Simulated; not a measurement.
Consider a (110) superlattice of 7 layers of Si and 7 of ZnS (both in the zinc blende type), in-plane lattice that of Si strained by -3 %; the cell holds Si14Zn7S7. Offsets are the edge of ZnS less that of Si.

Levels used, each named beside its values: PBE (plane waves to 420 eV, PAW); r2SCAN (plane waves to 500 eV, PAW); HSE06 (plane waves to 420 eV, PAW); HSE06 with spin-orbit coupling (plane waves to 420 eV, PAW). Geometries and values that name no level are of the first. Values not marked SOC have no spin–orbit coupling; PBE gaps are too small against experiment. Its k-point mesh 6×5×1, Fermi–Dirac width 0.01 eV. HSE06 ran on meshes of its own (5×3×1, 5×4×5, 5×3×4); its edges and gaps are taken over the mesh and over extra points off it, mostly where PBE has its edges.

Problem. Predict its period, gap and band alignment.

Solution. 
- period = 27.54 Å
- in-plane lattice vector = 3.753 Å
- strain of bulk Si held on this lattice, in plane and along the normal = -2.97 and -3.05 %, then +1.76 %
- strain of bulk ZnS held on this lattice, in plane and along the normal = -2.50 and -2.58 %, then +1.96 %
- PBE gap of the superlattice over the mesh and listed points off it = 0.49 eV
- HSE06 gap of the superlattice over the mesh and listed points off it = 1.08 eV
- r2SCAN gap of the superlattice over the mesh and listed points off it = 0.67 eV
- HSE06+SOC gap of the superlattice over the mesh and listed points off it = 1.08 eV
- valence offset with the HSE06 line-up = -1.84 eV
- conduction offset with the HSE06 line-up = +0.86 eV
- valence offset (r2SCAN) = -1.60 eV
- conduction offset (r2SCAN) = +0.83 eV
- alignment (r2SCAN) = type I (straddling)
- valence offset (HSE06+SOC) = -1.83 eV
- conduction offset (HSE06+SOC) = +0.85 eV
- alignment (HSE06+SOC) = type I (straddling)
